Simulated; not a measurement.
A periodic model of liquid or glassy (it is in mid-quench) Hf$_{20}$Si$_{20}$O$_{62}$N$_{12}$: The frame is taken from the quench, at a set temperature of 2392 K (mean kinetic temperature of the ramp that ends there 2846 K), run with the CHGNet potential and a short-range wall. O and N atoms were pushed apart under 1.9 Å during the dynamics, to hinder bonds among them. The volume is set by the preparation, not predicted. It is a model cell: composition and starting density were chosen by hand, and all elements were melted together. The stretch lasted under a few ps.

```yaml
crystal:
  lattice:
    - [11.38519, 0.00000, 0.00000]
    - [0.00000, 11.38519, 0.00000]
    - [0.00000, 0.00000, 11.38519]
  atoms:
    - { symbol: Hf, position: [0.06384, 0.73783, 0.41523] }
    - { symbol: Hf, position: [0.69400, 0.16449, 0.40341] }
    - { symbol: Hf, position: [0.92737, 0.30523, 0.17064] }
    - { symbol: Hf, position: [0.01208, 0.00563, 0.23917] }
    - { symbol: Hf, position: [0.84128, 0.04668, 0.00349] }
    - { symbol: Hf, position: [0.31835, 0.83905, 0.08704] }
    - { symbol: Hf, position: [0.48659, 0.34702, 0.28012] }
    - { symbol: Hf, position: [0.07855, 0.04008, 0.74348] }
    - { symbol: Hf, position: [0.01603, 0.21419, 0.48030] }
    - { symbol: Hf, position: [0.80242, 0.84450, 0.34357] }
    - { symbol: Hf, position: [0.78319, 0.53441, 0.37702] }
    - { symbol: Hf, position: [0.56581, 0.96414, 0.97216] }
    - { symbol: Hf, position: [0.22495, 0.32176, 0.14173] }
    - { symbol: Hf, position: [0.97672, 0.54010, 0.95245] }
    - { symbol: Hf, position: [0.53578, 0.30408, 0.62312] }
    - { symbol: Hf, position: [0.30385, 0.05944, 0.27331] }
    - { symbol: Hf, position: [0.73776, 0.56296, 0.73447] }
    - { symbol: Hf, position: [0.46409, 0.58089, 0.70981] }
    - { symbol: Hf, position: [0.48424, 0.30273, 0.90351] }
    - { symbol: Hf, position: [0.95617, 0.76554, 0.69851] }
    - { symbol: Si, position: [0.51718, 0.96540, 0.44743] }
    - { symbol: Si, position: [0.49139, 0.09019, 0.74683] }
    - { symbol: Si, position: [0.05010, 0.54313, 0.23257] }
    - { symbol: Si, position: [0.51916, 0.68184, 0.43286] }
    - { symbol: Si, position: [0.27071, 0.95378, 0.53742] }
    - { symbol: Si, position: [0.46359, 0.59305, 0.19809] }
    - { symbol: Si, position: [0.18191, 0.56242, 0.65265] }
    - { symbol: Si, position: [0.67353, 0.21928, 0.13131] }
    - { symbol: Si, position: [0.72568, 0.89038, 0.74791] }
    - { symbol: Si, position: [0.94053, 0.44300, 0.65860] }
    - { symbol: Si, position: [0.47529, 0.86794, 0.69825] }
    - { symbol: Si, position: [0.59404, 0.65722, 0.96758] }
    - { symbol: Si, position: [0.21149, 0.67152, 0.86121] }
    - { symbol: Si, position: [0.05249, 0.80571, 0.12145] }
    - { symbol: Si, position: [0.78865, 0.71721, 0.04161] }
    - { symbol: Si, position: [0.12963, 0.05300, 0.01298] }
    - { symbol: Si, position: [0.86183, 0.01889, 0.52266] }
    - { symbol: Si, position: [0.29634, 0.55189, 0.34353] }
    - { symbol: Si, position: [0.28268, 0.36247, 0.51433] }
    - { symbol: Si, position: [0.01963, 0.27509, 0.82668] }
    - { symbol: O, position: [0.95707, 0.58829, 0.37163] }
    - { symbol: O, position: [0.61578, 0.31811, 0.46690] }
    - { symbol: O, position: [0.01464, 0.66872, 0.15349] }
    - { symbol: O, position: [0.84549, 0.48009, 0.54554] }
    - { symbol: O, position: [0.15021, 0.63770, 0.54964] }
    - { symbol: O, position: [0.13391, 0.68949, 0.73956] }
    - { symbol: O, position: [0.05207, 0.36938, 0.93818] }
    - { symbol: O, position: [0.81457, 0.98385, 0.20183] }
    - { symbol: O, position: [0.28069, 0.56114, 0.80181] }
    - { symbol: O, position: [0.61044, 0.14219, 0.67949] }
    - { symbol: O, position: [0.78093, 0.69842, 0.17200] }
    - { symbol: O, position: [0.58326, 0.30716, 0.04614] }
    - { symbol: O, position: [0.00601, 0.86937, 0.80833] }
    - { symbol: O, position: [0.46800, 0.06059, 0.35355] }
    - { symbol: O, position: [0.43935, 0.95470, 0.09376] }
    - { symbol: O, position: [0.26017, 0.89235, 0.24489] }
    - { symbol: O, position: [0.20712, 0.04532, 0.89403] }
    - { symbol: O, position: [0.00802, 0.15410, 0.30465] }
    - { symbol: O, position: [0.58366, 0.20778, 0.23117] }
    - { symbol: O, position: [0.71322, 0.95429, 0.88135] }
    - { symbol: O, position: [0.91586, 0.97128, 0.40841] }
    - { symbol: O, position: [0.39790, 0.33003, 0.45829] }
    - { symbol: O, position: [0.23253, 0.11400, 0.11679] }
    - { symbol: O, position: [0.93502, 0.15608, 0.87189] }
    - { symbol: O, position: [0.76775, 0.58173, 0.96590] }
    - { symbol: O, position: [0.30468, 0.25670, 0.28052] }
    - { symbol: O, position: [0.53818, 0.53888, 0.07367] }
    - { symbol: O, position: [0.42203, 0.73340, 0.69788] }
    - { symbol: O, position: [0.73750, 0.69336, 0.39049] }
    - { symbol: O, position: [0.68608, 0.40069, 0.71395] }
    - { symbol: O, position: [0.52780, 0.82981, 0.40128] }
    - { symbol: O, position: [0.66969, 0.09121, 0.06562] }
    - { symbol: O, position: [0.48611, 0.39063, 0.75385] }
    - { symbol: O, position: [0.29279, 0.74753, 0.92903] }
    - { symbol: O, position: [0.19100, 0.61575, 0.29158] }
    - { symbol: O, position: [0.80222, 0.96470, 0.65584] }
    - { symbol: O, position: [0.75585, 0.75015, 0.72074] }
    - { symbol: O, position: [0.12030, 0.21752, 0.74432] }
    - { symbol: O, position: [0.95111, 0.79894, 0.52261] }
    - { symbol: O, position: [0.60071, 0.86854, 0.63382] }
    - { symbol: O, position: [0.29786, 0.47025, 0.64047] }
    - { symbol: O, position: [0.59232, 0.60701, 0.54035] }
    - { symbol: O, position: [0.15842, 0.28525, 0.53843] }
    - { symbol: O, position: [0.91660, 0.34869, 0.74698] }
    - { symbol: O, position: [0.21954, 0.48046, 0.44134] }
    - { symbol: O, position: [0.10937, 0.42139, 0.19970] }
    - { symbol: O, position: [0.65408, 0.77119, 0.97714] }
    - { symbol: O, position: [0.39953, 0.65411, 0.37773] }
    - { symbol: O, position: [0.93524, 0.35963, 0.34134] }
    - { symbol: O, position: [0.79597, 0.28226, 0.06071] }
    - { symbol: O, position: [0.77083, 0.23306, 0.25045] }
    - { symbol: O, position: [0.19629, 0.95944, 0.67605] }
    - { symbol: O, position: [0.12606, 0.61667, 0.95337] }
    - { symbol: O, position: [0.50324, 0.13617, 0.91675] }
    - { symbol: O, position: [0.41042, 0.70910, 0.15407] }
    - { symbol: O, position: [0.98936, 0.07911, 0.58663] }
    - { symbol: O, position: [0.25170, 0.06218, 0.44253] }
    - { symbol: O, position: [0.19750, 0.83597, 0.45911] }
    - { symbol: O, position: [0.08226, 0.46231, 0.66322] }
    - { symbol: O, position: [0.91237, 0.82996, 0.03053] }
    - { symbol: O, position: [0.40017, 0.17782, 0.71010] }
    - { symbol: O, position: [0.33786, 0.32277, 0.00101] }
    - { symbol: N, position: [0.70634, 0.00308, 0.41761] }
    - { symbol: N, position: [0.99062, 0.09304, 0.07284] }
    - { symbol: N, position: [0.91887, 0.57905, 0.78371] }
    - { symbol: N, position: [0.82958, 0.20465, 0.53027] }
    - { symbol: N, position: [0.59786, 0.58858, 0.30180] }
    - { symbol: N, position: [0.99791, 0.83029, 0.25990] }
    - { symbol: N, position: [0.12746, 0.89520, 0.04838] }
    - { symbol: N, position: [0.58722, 0.57573, 0.84987] }
    - { symbol: N, position: [0.41201, 0.97776, 0.59742] }
    - { symbol: N, position: [0.93587, 0.48626, 0.14825] }
    - { symbol: N, position: [0.36530, 0.47382, 0.20541] }
    - { symbol: N, position: [0.47916, 0.95880, 0.82588] }
```

Method: PBE, scalar-relativistic without spin-orbit coupling (plane waves to 420 eV, PAW). Sampling: the zone centre alone; Fermi-Dirac width 0.1 eV; no spin polarisation.

**Question.** What static pressure (without the ions' kinetic part) does the frame have on this sampling and cutoff?

**Answer.** 3.01 GPa

**Question.** Give the forces on the atoms.

**Answer.** 
| atom | Fx | Fy | Fz |
|---|---|---|---|
| Hf1 | 2.48 | -1.33 | -0.34 |
| Hf2 | 2.85 | 7.28 | -0.29 |
| Hf3 | -0.46 | 0.77 | 2.43 |
| Hf4 | -3.15 | -1.59 | -1.84 |
| Hf5 | -0.11 | 0.62 | 0.94 |
| Hf6 | -1.43 | -0.80 | -0.41 |
| Hf7 | -0.99 | -0.62 | 1.84 |
| Hf8 | -1.45 | 1.81 | 3.44 |
| Hf9 | -3.39 | 1.90 | -3.80 |
| Hf10 | 0.54 | 1.55 | -3.93 |
| Hf11 | 1.73 | -1.43 | -0.70 |
| Hf12 | -1.82 | 3.39 | 3.34 |
| Hf13 | 5.21 | -2.04 | -3.25 |
| Hf14 | -0.91 | -2.22 | 2.58 |
| Hf15 | 3.02 | -3.06 | -0.79 |
| Hf16 | 1.81 | -0.08 | 1.09 |
| Hf17 | 0.07 | -1.34 | 1.28 |
| Hf18 | -0.64 | -5.85 | 1.79 |
| Hf19 | -1.95 | 0.48 | 4.53 |
| Hf20 | 0.36 | -4.24 | -0.56 |
| Si21 | 1.84 | 0.02 | 1.45 |
| Si22 | 2.36 | -1.62 | 2.53 |
| Si23 | -4.23 | 3.51 | 0.94 |
| Si24 | 7.77 | -1.09 | -1.58 |
| Si25 | -3.22 | -1.26 | 0.71 |
| Si26 | 6.04 | -3.82 | -1.51 |
| Si27 | 1.17 | -1.20 | 4.53 |
| Si28 | 4.40 | 3.29 | -4.70 |
| Si29 | -1.93 | -0.44 | -3.60 |
| Si30 | 0.32 | 6.50 | -2.81 |
| Si31 | -1.55 | 1.59 | -0.27 |
| Si32 | -4.02 | -13.14 | 1.69 |
| Si33 | -1.44 | -2.90 | -3.19 |
| Si34 | -6.27 | -3.75 | 0.99 |
| Si35 | 3.41 | 0.39 | -1.75 |
| Si36 | 1.53 | -1.96 | 1.27 |
| Si37 | -3.59 | 5.59 | 4.93 |
| Si38 | 1.41 | -2.48 | 0.44 |
| Si39 | -8.10 | 4.05 | 2.84 |
| Si40 | -1.81 | -0.46 | 1.07 |
| O41 | 1.83 | 0.34 | -2.03 |
| O42 | -0.85 | 0.39 | -1.73 |
| O43 | 3.22 | -1.18 | -2.47 |
| O44 | 0.99 | 0.34 | 2.50 |
| O45 | -1.55 | 3.23 | -5.09 |
| O46 | -0.95 | 1.01 | 0.42 |
| O47 | -0.72 | -0.50 | -0.68 |
| O48 | 1.88 | -0.58 | -0.86 |
| O49 | 1.58 | 0.66 | -0.46 |
| O50 | -0.61 | 0.11 | 0.10 |
| O51 | -1.06 | 0.82 | 3.89 |
| O52 | -0.04 | 0.40 | 0.72 |
| O53 | -0.20 | 3.38 | 0.30 |
| O54 | -0.01 | -0.84 | 0.23 |
| O55 | 0.74 | 0.33 | -0.19 |
| O56 | 0.14 | 1.60 | 0.06 |
| O57 | -2.47 | 0.84 | -0.09 |
| O58 | 1.79 | 3.05 | 2.73 |
| O59 | -6.35 | 0.35 | 4.76 |
| O60 | 3.38 | -0.75 | -3.21 |
| O61 | 2.16 | -0.78 | -2.05 |
| O62 | 4.57 | -1.10 | -0.31 |
| O63 | -2.40 | 0.37 | -0.55 |
| O64 | 0.55 | -0.44 | -0.99 |
| O65 | 1.32 | 3.49 | 0.85 |
| O66 | 1.41 | -0.47 | -0.73 |
| O67 | 0.38 | 4.27 | -1.26 |
| O68 | -1.02 | 5.03 | -0.32 |
| O69 | 1.59 | 2.00 | 2.24 |
| O70 | -0.01 | 0.92 | -1.24 |
| O71 | -0.36 | -1.51 | 0.83 |
| O72 | 0.62 | -2.25 | -1.51 |
| O73 | -2.34 | 2.46 | 0.41 |
| O74 | 4.24 | 4.83 | 3.03 |
| O75 | -5.51 | 2.82 | -2.89 |
| O76 | 2.04 | 0.26 | -0.78 |
| O77 | 1.76 | 1.17 | 1.43 |
| O78 | -1.01 | -0.19 | 0.98 |
| O79 | -1.64 | -0.09 | 1.88 |
| O80 | 2.18 | 0.45 | 2.45 |
| O81 | 2.32 | -2.58 | -3.84 |
| O82 | -2.99 | 0.54 | 1.96 |
| O83 | 3.21 | 0.85 | -0.87 |
| O84 | -0.31 | -4.92 | 3.09 |
| O85 | 2.84 | -3.02 | -1.06 |
| O86 | 2.40 | -1.36 | 0.63 |
| O87 | 2.75 | 7.59 | 1.83 |
| O88 | -5.90 | -1.85 | -0.02 |
| O89 | -0.23 | -0.23 | 1.28 |
| O90 | -0.14 | -1.60 | -1.63 |
| O91 | 0.86 | -0.63 | 0.98 |
| O92 | 3.66 | -1.86 | -4.86 |
| O93 | -2.22 | -0.89 | 2.01 |
| O94 | 0.91 | -1.35 | -1.79 |
| O95 | -1.20 | 2.80 | -0.77 |
| O96 | 1.25 | -2.80 | 0.99 |
| O97 | -0.89 | -0.33 | -0.08 |
| O98 | 2.62 | 3.49 | 2.33 |
| O99 | -1.51 | -1.00 | -0.14 |
| O100 | -2.44 | -1.47 | -1.11 |
| O101 | -3.33 | 4.74 | -1.41 |
| O102 | -0.47 | 0.21 | 0.35 |
| N103 | -1.88 | -7.21 | 2.19 |
| N104 | 3.22 | 0.30 | 0.68 |
| N105 | -1.22 | -0.21 | -2.71 |
| N106 | -0.14 | -2.77 | -2.94 |
| N107 | -4.16 | -1.41 | 0.10 |
| N108 | 0.06 | 0.92 | 3.12 |
| N109 | 2.95 | 2.88 | -0.37 |
| N110 | -2.28 | 1.36 | -3.80 |
| N111 | 1.21 | -2.62 | -2.75 |
| N112 | -2.35 | -1.18 | -2.00 |
| N113 | -0.73 | 0.46 | 3.47 |
| N114 | -1.00 | -3.10 | -4.52 |
(forces in eV/Å)
